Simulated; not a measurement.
## Al: thickness series

The reference is Al in the fcc (Cu type) structure (space group Fm-3m, No. 225; a = 4.040 Å). Axes: x, y, z lie along the cube axes.

Free-standing slabs (1 atom(s) a layer) normal to [111] with 15 Å of vacuum; in-plane cell held at bulk.

Calculations: unnamed code, PBE, PAW, cutoff 420 eV, spin-orbit coupling left out, earlier PAW set.

Notes on the quantities. excess energy per area of both faces: slab less bulk energy over the cell's area: twice a surface energy; uncertain by up to 0.2 J/m²; layer's space group: with vacuum.

```csv
case,excess energy per area of both faces,thickness between the outermost nuclei,layer's space group,shortest interatomic distance
base,–,–,–,2.857 Å
1 layer,–,–,P6/mmm (No. 191),2.857 Å
2 layers,?,2.41 Å,P-3m1 (No. 164),2.857 Å
3 layers,?,4.66 Å,P-3m1 (No. 164),2.857 Å
4 layers,1.7 J/m²,7.05 Å,P-3m1 (No. 164),?
5 layers,1.7 J/m²,9.47 Å,P-3m1 (No. 164),2.857 Å
6 layers,1.7 J/m²,11.74 Å,P-3m1 (No. 164),2.857 Å
7 layers,1.7 J/m²,14.01 Å,P-3m1 (No. 164),?
```

Question: Complete the table.

Answer: 
- 2 layers, excess energy per area of both faces: 1.61 J/m²
- 3 layers, excess energy per area of both faces: 1.6 J/m²
- 4 layers, shortest interatomic distance: 2.850 Å
- 7 layers, shortest interatomic distance: 2.843 Å

Slab and bulk use different k-meshes, which limits the precision of the excess energy. Stability against distortions was not tested.
